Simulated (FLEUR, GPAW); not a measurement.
A GPAW input for a self-consistent single point of GaSe (P6_3/mmc, 8 atoms in the cell) (DFT PBE, plane waves, GPAW PAW datasets PBE (gpaw-data 1.0.1)):

```python
from ase import Atoms
from ase.units import GPa
from gpaw import GPAW

atoms = Atoms(['Ga', 'Ga', 'Ga', 'Ga', 'Se', 'Se', 'Se', 'Se'],
              cell=[[3.792942, 0.000000, 0.000000],
                    [-1.896471, 3.284784, 0.000000],
                    [0.000000, 0.000000, 16.614848]],
              positions=[[-0.000002, 2.189857, 2.926539],
                         [1.896473, 1.094927, 13.688309],
                         [1.896473, 1.094927, 11.233963],
                         [-0.000002, 2.189857, 5.380885],
                         [-0.000002, 2.189857, 10.070758],
                         [1.896473, 1.094927, 6.544090],
                         [1.896473, 1.094927, 1.763334],
                         [-0.000002, 2.189857, 14.851514]],
              pbc=True)

calc = GPAW(mode={'name': 'pw', 'ecut': 550},
            xc='PBE',
            kpts=(5, 5, 1),
            occupations={'name': 'fermi-dirac', 'width': 0.0},
            nbands=-8,
            convergence={'density': 1e-05, 'energy': 1e-05, 'bands': -6},
            symmetry={'symmorphic': False, 'tolerance': 0.0005},
            maxiter=120)

atoms.calc = calc

energy = atoms.get_potential_energy()
print('Energy (eV):', round(energy, 6))
forces = atoms.get_forces()
print('Forces (eV/Ang):')
print(forces.round(5))
stress = atoms.get_stress()
print('Stress (GPa, Voigt):', (stress / GPa).round(4))
```

Give the FLEUR input for the same structure, mesh and functional, with a smearing close to zero.

This is the input that was run; spellings and numerical settings could be chosen otherwise.

Input of the input generator:

```
GaSe
&input film=f /
3.7929419266 0.0000000170 0.0000000000
-1.8964709781 3.2847840550 0.0000000000
0.0000000000 0.0000000000 16.6148480000
1.8897261246
1.0 1.0 1.0

8
31 0.3333333333 0.6666666667 0.1761400000
31 0.6666666667 0.3333333333 0.8238600000
31 0.6666666667 0.3333333333 0.6761400000
31 0.3333333333 0.6666666667 0.3238600000
34 0.3333333333 0.6666666667 0.6061300000
34 0.6666666667 0.3333333333 0.3938700000
34 0.6666666667 0.3333333333 0.1061300000
34 0.3333333333 0.6666666667 0.8938700000

&comp jspins=1 /
&kpt div1=5 div2=5 div3=1 /
&end /
```

```xml
<?xml version="1.0" encoding="UTF-8" standalone="no"?>
<fleurInput fleurInputVersion="0.39">
   <comment>
      GaSe                                                                                                
   </comment>
   <calculationSetup>
      <cutoffs Kmax="3.7" Gmax="14.8" GmaxXC="14.8" numbands="0"/>
      <scfLoop itmax="100" minDistance="0.00001" maxIterBroyd="40" imix="Anderson" alpha="0.05" precondParam="0.0" spinf="2.0"/>
      <coreElectrons ctail="T" frcor="F" kcrel="0" coretail_lmax="0"/>
      <xcFunctional name="pbe" relativisticCorrections="F"/>
      <magnetism jspins="1"/>
      <soc l_soc="F" theta="0.0" phi="0.0" spav="F"/>
      <expertModes spex="0" secvar="F"/>
      <geometryOptimization l_f="T" forcealpha="1.0" forcemix="BFGS" epsdisp="0.00001" epsforce="0.00001"/>
      <ldaU l_linMix="F" mixParam="0.05" spinf="1.0"/>
   </calculationSetup>
   <cell>
      <bzIntegration valenceElectrons="116.0" mode="hist" fermiSmearingEnergy="0.0001">
         <kPointListSelection listName="default-1"/>
         <!-- k-points included here -->
         <xi:include xmlns:xi="http://www.w3.org/2001/XInclude" href="kpts.xml"> </xi:include>
      </bzIntegration>
      <!-- symmetry operations included here -->
      <xi:include xmlns:xi="http://www.w3.org/2001/XInclude" href="sym.xml"> </xi:include>
      <bulkLattice scale="1.0">
         <bravaisMatrix>
            <row-1>    7.1676214477866758     0.0000000321253441     0.0000000000000000</row-1>
            <row-2>   -3.5838107518612841     6.2073422424030227     0.0000000000000000</row-2>
            <row-3>    0.0000000000000000     0.0000000000000000    31.3975123218580556</row-3>
         </bravaisMatrix>
      </bulkLattice>
   </cell>
   <atomSpecies>
      <species name="Gallium (Ga)" element="Ga" atomicNumber="31">
         <mtSphere radius="2.12" gridPoints="747" logIncrement="0.017"/>
         <atomicCutoffs lmax="8" lnonsphr="6"/>
         <electronConfig flipSpins="F">
            <coreConfig>(1s1/2) (2s1/2) (2p1/2) (2p3/2) (3s1/2) (3p1/2) (3p3/2)</coreConfig>
            <valenceConfig>(4s1/2) (3d3/2) (3d5/2) (4p1/2) (4p3/2)</valenceConfig>
            <stateOccupation state="(4p1/2)" spinUp="0.1666666666667" spinDown="0.1666666666667"/>
            <stateOccupation state="(4p3/2)" spinUp="0.3333333333333" spinDown="0.3333333333333"/>
         </electronConfig>
         <energyParameters s="4" p="4" d="3" f="4"/>
         <lo type="HELO" l="2" n="4" eDeriv="0"/>
      </species>
      <species name="Selenium (Se)" element="Se" atomicNumber="34">
         <mtSphere radius="2.17" gridPoints="763" logIncrement="0.016"/>
         <atomicCutoffs lmax="8" lnonsphr="6"/>
         <electronConfig flipSpins="F">
            <coreConfig>(1s1/2) (2s1/2) (2p1/2) (2p3/2) (3s1/2) (3p1/2) (3p3/2)</coreConfig>
            <valenceConfig>(4s1/2) (3d3/2) (3d5/2) (4p1/2) (4p3/2)</valenceConfig>
            <stateOccupation state="(4p1/2)" spinUp="0.6666666666667" spinDown="0.6666666666667"/>
            <stateOccupation state="(4p3/2)" spinUp="1.3333333333333" spinDown="1.3333333333333"/>
         </electronConfig>
         <energyParameters s="4" p="4" d="3" f="4"/>
         <lo type="HELO" l="2" n="4" eDeriv="0"/>
      </species>
   </atomSpecies>
   <atomGroups>
      <atomGroup species="Gallium (Ga)">
         <relPos label="                   1">1.000/3.000 -1.000/3.000 .1761400000</relPos>
         <relPos label="                   2">-1.000/3.000 1.000/3.000 -.1761400000</relPos>
         <relPos label="                   3">-1.000/3.000 1.000/3.000 -.3238600000</relPos>
         <relPos label="                   4">1.000/3.000 -1.000/3.000 .3238600000</relPos>
         <force calculate="T" relaxXYZ="TTT"/>
      </atomGroup>
      <atomGroup species="Selenium (Se)">
         <relPos label="                   5">1.000/3.000 -1.000/3.000 -.3938700000</relPos>
         <relPos label="                   6">-1.000/3.000 1.000/3.000 .3938700000</relPos>
         <relPos label="                   7">-1.000/3.000 1.000/3.000 .1061300000</relPos>
         <relPos label="                   8">1.000/3.000 -1.000/3.000 -.1061300000</relPos>
         <force calculate="T" relaxXYZ="TTT"/>
      </atomGroup>
   </atomGroups>
   <output dos="F" band="F" slice="F">
      <checks vchk="F" cdinf="F"/>
      <bandDOS minEnergy="-.5*Htr" maxEnergy="0.5*Htr" sigma="0.015" storeEVData="T"/>
      <vacuumDOS vacdos="F" integ="F" star="F" nstars="0" locx1="0.0" locy1="0.0" locx2="0.0" locy2="0.0" nstm="0" tworkf="0.0"/>
      <unfoldingBand unfoldBand="F" supercellX="1" supercellY="1" supercellZ="1"/>
      <plotting iplot="0" polar="F">
         <plot TwoD="T" vec1="  1.0  0.0  0.0" vec2="  0.0  1.0  0.0" vec3="  0.0  0.0  1.0" zero="  0.0  0.0  0.0" file="plot"/>
      </plotting>
      <chargeDensitySlicing numkpt="0" minEigenval="0.0" maxEigenval="0.0" nnne="0" pallst="F"/>
      <specialOutput eonly="F"/>
      <magneticCircularDichroism mcd="F" energyLo="-10.0" energyUp="0.0"/>
   </output>
  <!-- We include the file relax.xml here to enable relaxations (see documentation) -->
  <xi:include xmlns:xi="http://www.w3.org/2001/XInclude" href="relax.xml"> <xi:fallback/> </xi:include>
</fleurInput>
```

Basis settings and potentials, where a program has them, do not carry over. The smearing is 0.0001 Htr in FLEUR against zero width in GPAW, which makes no practical difference here, as the crystal has a gap. This input uses DFT, PBE, all-electron FLAPW (FLEUR), scalar-relativistic valence.

The starting cell comes from a database of computed structures (which also holds hypothetical and non-ambient phases and stackings), without a prior relaxation at this level. Its lattice was rescaled by a random factor within 2.5 % of one.
